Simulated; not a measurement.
Start from GaP in the zinc blende structure (space group F-43m, No. 216; a = 5.5060 Å). Axes: x, y, z lie along the cube axes.

All numbers come from PBE, PAW, 420 eV (spin-orbit coupling left out).

Base values:

| Property | Value |
|---|---|
| Band gap | 1.58 eV |
| Smallest direct gap | 1.58 eV |

Modification: the symmetric strain tensor [-0.0145 -0.0049 -0.0086; -0.0049 -0.0211 -0.0043; -0.0086 -0.0043 0.0077]; the atoms relax in the strained cell.

### Question
What happens to the energy relative to the base, band gap, stress and smallest direct gap?

### Answer
The energy grows by 8.3 meV/atom; the band gap drops by 0.23 eV (1.58 eV → 1.35 eV); the stress (xx, yy, zz, yz, xz, xy; compression positive) is (2.75, 3.19, 1.02, 0.57, 1.13, 0.69) GPa; the smallest direct gap rises by 0.10 eV, from 1.58 eV to 1.68 eV.

No phonon test of stability was made. The real GaP has an indirect gap at ambient pressure; PBE orders its close-lying valleys differently.
